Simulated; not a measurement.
Lu with two functionals

Consider Lu in the hcp (Mg type) structure (space group P6_3/mmc, No. 194; a = 3.507 Å, c = 5.462 Å).

(Cell as relaxed with PBE.)

Levels (PAW, earlier PAW set): PBE (420 eV, no SOC); r2SCAN (500 eV, no spin-orbit coupling).

Each level relaxes its own structure.

| quantity | PBE | r2SCAN |
|---|---|---|
| volume per atom | 29.09 Å³ | ? |
| lattice parameter a | 3.507 Å | ? |
| lattice parameter c | 5.462 Å | ? |
| band gap | zero | ? |

Question: Predict the r2SCAN column.

Answer: 
- volume per atom, r2SCAN: 28.99 Å³
- lattice parameter a, r2SCAN: 3.504 Å
- lattice parameter c, r2SCAN: 5.452 Å
- band gap, r2SCAN: zero

PBE's volume per atom lies 0.10 Å³ above r2SCAN's (0.3 %); PBE's lattice parameter a lies 0.003 Å above r2SCAN's (0.1 %); PBE's lattice parameter c lies 0.0106 Å above r2SCAN's (0.2 %); the two agree on the band gap. Neither level is exact; r2SCAN is the comparison here, not a measurement.

Stability against distortions was not tested.
